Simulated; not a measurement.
Consider the following.

```
Rh
1.0
    0.00000     1.91600     1.88726
    1.91600     0.00000     1.88726
    1.91600     1.91600     0.00000
Rh
1
Direct
  0.00000   0.00000   0.00000
```

No spin polarisation.

Computed with PBE, no SOC. Γ-centred 29×29×29 mesh, Fermi–Dirac width 0.1 eV.

Task: Predict the stress and band gap.

Result: 
* **Stress (xx, yy, zz, yz, xz, xy; compression positive)**: (2.9, 2.9, 6.4, 0.0, 0.0, 0.0) GPa
* **Band gap**: zero

The cells carry an imposed strain or load. Stability against distortions was not tested. All final runs are without spin polarisation. The cell was made from Rh in the fcc (Cu type) structure (space group Fm-3m, No. 225) by this change: uniaxial strain ε_zz = −1.50 %.
